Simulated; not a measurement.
Structure of amorphous Si₁₄Sn₁₀O₃₈ (periodic cell):

```
CELL_PARAMETERS angstrom
     10.73194     0.01212     0.37805
      0.01212     9.84592    -0.16094
      0.37805    -0.16094     9.82262
ATOMIC_POSITIONS crystal
  Si 0.36624 0.24520 0.86796
  Si 0.48829 0.06609 0.07804
  Si 0.29865 0.13804 0.32152
  Si 0.10108 0.96152 0.21750
  Si 0.51648 0.85069 0.66444
  Si 0.48821 0.47111 0.03729
  Si 0.81301 0.79205 0.01383
  Si 0.77921 0.10361 0.09418
  Si 0.88725 0.13777 0.37668
  Si 0.64842 0.61636 0.51836
  Si 0.99326 0.62020 0.84546
  Si 0.52490 0.77030 0.98008
  Si 0.02018 0.66533 0.14298
  Si 0.43109 0.52101 0.34509
  Sn 0.76502 0.34657 0.83694
  Sn 0.92878 0.90427 0.56509
  Sn 0.07290 0.24979 0.04140
  Sn 0.53113 0.17984 0.53892
  Sn 0.40922 0.81918 0.37344
  Sn 0.81410 0.46063 0.27466
  Sn 0.15815 0.17771 0.63231
  Sn 0.20693 0.82959 0.76618
  Sn 0.11208 0.42152 0.40466
  Sn 0.39637 0.49818 0.67274
  O  0.62702 0.43720 0.97386
  O  0.42992 0.13162 0.22378
  O  0.07403 0.62798 0.98645
  O  0.88990 0.74889 0.86971
  O  0.47229 0.44077 0.20107
  O  0.44040 0.28084 0.72148
  O  0.44949 0.63267 0.01940
  O  0.52620 0.01188 0.65885
  O  0.39346 0.41809 0.46635
  O  0.99434 0.01354 0.33973
  O  0.37646 0.38250 0.96672
  O  0.09340 0.79611 0.20359
  O  0.20528 0.25889 0.28467
  O  0.66883 0.74923 0.01292
  O  0.08959 0.04288 0.08037
  O  0.93908 0.29402 0.36189
  O  0.47149 0.89983 0.07793
  O  0.92249 0.47640 0.83685
  O  0.82964 0.95307 0.04246
  O  0.08966 0.66477 0.71899
  O  0.78373 0.11862 0.26139
  O  0.63784 0.77696 0.57675
  O  0.59041 0.51618 0.63415
  O  0.22067 0.20779 0.83735
  O  0.41958 0.11763 0.94767
  O  0.84227 0.09534 0.53038
  O  0.78814 0.57678 0.45678
  O  0.55418 0.61631 0.38684
  O  0.01520 0.53403 0.24087
  O  0.51126 0.80161 0.82208
  O  0.86043 0.22004 0.01351
  O  0.32873 0.13114 0.48378
  O  0.23408 0.98723 0.28774
  O  0.87076 0.70864 0.13791
  O  0.10161 0.97336 0.64834
  O  0.38553 0.79192 0.60092
  O  0.32229 0.63551 0.33119
  O  0.63320 0.11224 0.05967
```

Methods: PBE, scalar-relativistic without spin-orbit coupling; r2SCAN, scalar-relativistic without spin-orbit coupling; HSE06, scalar-relativistic without spin-orbit coupling. Neutral PBE cell, which sets geometry, pressure and energy: sampling: a 2×2×2 Γ-centred mesh; Fermi-Dirac width 0.02 eV; no spin polarisation. Exact exchange is cut at the faces of this 10 Å cell, which leaves hybrid gaps a finite-size error.

A CHGNet melt-quench gave the starting glass, which DFT then relaxed. O atoms were pushed apart during the dynamics, to hinder bonds among them. The hot cell started wider than the set density and was brought back towards it in steps. It is the lowest in DFT energy of 2 quenches. It is a model cell: composition and starting density were chosen by hand, and all elements were melted together. No dispersion term was used. The quench was far faster than any real one, so the model tends to hold more defects than a real film. A cell of this size samples the disorder only roughly. Volume and shape were free in the relaxation.

Q: Give the pressure, the energy against reference phases and the spacing of the highest filled and lowest empty levels.

A: 
The pressure on a 2×2×2 Γ-centred mesh comes out as 0.03 GPa, the largest force and stress component on that mesh (the relaxation ran on the zone centre alone) comes out as 0.07 eV/Å and 0.1 GPa and the energy relative to alpha cristobalite + litharge SnO (lowest mix at this level among the phases computed, not always the ambient ones) is 0.076 eV/atom. The gap on a 2×2×2 Γ-centred mesh (PBE) comes out as 3.06 eV and the gap at the zone centre (PBE) is 3.17 eV. The gap at the zone centre (r2SCAN) is 3.53 eV and the gap at the zone centre (HSE06) comes out as 4.19 eV.

Q: At PBE and the zone centre, how localised are the states just below and above the Fermi level (participation number: the atoms over which a state spreads)?

A: The highest filled state is spread over 9.0 atoms' worth, largest on Sn24, with weights by element (charge in smoothed Voronoi cells) O 0.55, Sn 0.43, Si 0.02. The lowest empty state is spread over 13.4 atoms' worth, largest on Sn23, with weights by element (charge in smoothed Voronoi cells) Sn 0.55, O 0.41, Si 0.04.

Bonds are counted up to Si-Si 2.60 Å, Si-Sn 2.75 Å, Si-O 1.92 Å, Sn-Sn 3.06 Å, Sn-O 2.68 Å, O-O 1.58 Å. Two cations that share two anions don't count as bonded, nor two that share one unless they lie closer than Si-Si 2.38 Å, Si-Sn 2.68 Å, Sn-Sn 2.97 Å.
